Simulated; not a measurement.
## Step by step: energy of the reaction between neutral defects in SiC (4H, P6₃mc)

Subject: the energy of the reaction between neutral defects in SiC (4H, P6₃mc). Reaction: cell B + Si (diamond) → cell A. A negative value means that the right-hand side lies lower.

A: a supercell of 72 sites of SiC (4H, P6₃mc) with Ni off the lattice sites (3 C at 1.92 Å and 6 Si at 2.15–2.43 Å); spin state with PBE: no moments.

B: a supercell of 72 sites of SiC (4H, P6₃mc) with Ni on a Si site (4 C at 1.96–1.98 Å); spin state with PBE: net moment 2.0 μB a cell.

Method: PAW, neutral cells at 0 K with nuclei at rest, on structures from PBE. The program runs with its default PAW set. Other levels take these structures. The lattices are those relaxed with PBE, so at other levels the solids can be strained, which adds to the spread. Larger cells are relaxed from a start prepared with the learned potential CHGNet, on a coarser mesh till forces fall under 0.03 eV/Å, which some starts already meet. A dispersion term (D3(BJ), or D4 for r2SCAN) was computed beside these levels and is taken off wherever the name lacks it. The PAW files were made for PBE and serve at the other functionals too. Space groups of crystals are read within 0.01 Å. No search over spin orders was made beyond those shown. Cell A has symmetry P3m1 within 0.02 Å and got no random move, so less symmetric positions, which may lie lower, weren't tried. Cell B has symmetry P3m1 within 0.02 Å and got no random move, so less symmetric positions, which may lie lower, weren't tried.

Total energies of the cells in eV, at zero smearing width. They compare only within one column; the weights balance every element.

| cell | atoms | weight | r2SCAN | RPBE |
|---|---|---|---|---|
| A: SiC:Ni_i | 73 | +1 | -37928.99663 | -37933.68087 |
| B: SiC:Ni_Si | 72 | −1 | -37289.80553 | -37294.99822 |
| Si (diamond) | 2 | −1/2 | -1278.13039 | -1277.80405 |

r2SCAN: (-37928.99663) − (-37289.80553) − 1/2 × (-1278.13039) = -0.126 eV.

RPBE: (-37933.68087) − (-37294.99822) − 1/2 × (-1277.80405) = 0.219 eV.

What follows from the r2SCAN value: Per mole of the reaction as written, -0.126 eV × 96.485 = -12.2 kJ.
